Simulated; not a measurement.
Consider K in the bcc (W type) structure (space group Im-3m, No. 229; a = 5.2123 Å).

The other end (x = 1) is Cs in the bcc (W type) structure (space group Im-3m, No. 229): 107.87 Å³/atom, gap zero.

Calculations: PBEsol (PAW; 420 eV plane waves; no SOC).

For the base:

| Property | Value |
|---|---|
| Volume per atom | 70.80 Å³ |
| Band gap | zero |

The change: Cs replaces 25.0 % of the K, ordered in a cell of 4 atoms (starting symmetry P4/mmm) and fully relaxed.

Starting cell:

```
CsK3
1.0
    0.00000    -5.43044     0.00000
    0.00000     0.00000    -5.43044
   10.86088     0.00000     0.00000
Cs K
1 3
Direct
  0.00000   0.00000   0.00000
  0.50000   0.50000   0.75000
  0.00000   0.00000   0.50000
  0.50000   0.50000   0.25000
```

Task: Predict the new volume per atom and band gap.

Result: The volume per atom grows by 9.24 Å³, from 70.80 Å³ to 80.04 Å³; the band gap is still zero.

Each cell is one ordered arrangement of few atoms, which overstates ordering effects compared with a random alloy. Whether these cells are dynamically stable was not tested. The final runs are not spin-polarised.
